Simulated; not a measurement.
# By hand: formation energy of In2Se3 (P3m1) from the elements

This concerns the formation energy of In2Se3 (P3m1) from the elements. Reaction: 3 Se (P3₁21) + 2 In (I4/mmm) → In2Se3 (P3m1). A negative value means that the right-hand side lies lower. The value is per atom of the solid.

In2Se3 (P3m1), 10 atoms in the cell; this is a structure built by hand that this text hasn't matched to a measured one. Conventional cell: a = b = 4.0534 Å, c = 19.1775 Å, α = β = 90.00°, γ = 120.00°.

Setting: static, neutral cells (PAW) whose structures rest at the PBE+D3(BJ) level. The program runs with its PAW set soft_1. Other levels take these structures. The lattices are those relaxed with PBE+D3(BJ), so at other levels the solids can be strained, which adds to the spread. Space groups of crystals are read within 0.01 Å. The runs are scalar-relativistic, without spin-orbit coupling.

Total energies of the cells in eV, at zero smearing width. They compare only within one column; the weights balance every element.

| cell | atoms | weight | PBE+D3(BJ) | RPBE |
|---|---|---|---|---|
| In2Se3 (P3m1) | 10 | +1 | -55214.45278 | -55281.10181 |
| Se (P3₁21) | 3 | −2 | -16408.24948 | -16425.15702 |
| In (I4/mmm) | 1 | −4 | -5598.24406 | -5606.31209 |

PBE+D3(BJ): (-55214.45278) − 2 × (-16408.24948) − 4 × (-5598.24406) = -4.978 eV; dividing by 10 atoms gives -0.50 eV/atom.

RPBE: (-55281.10181) − 2 × (-16425.15702) − 4 × (-5606.31209) = -5.539 eV; dividing by 10 atoms gives -0.55 eV/atom.

What follows from the PBE+D3(BJ) value: A formula unit of In2Se3 has 5 atoms, so it forms with -0.4978 × 5 = -2.489 eV, or -240.2 kJ/mol at 96.485 kJ/mol per eV.
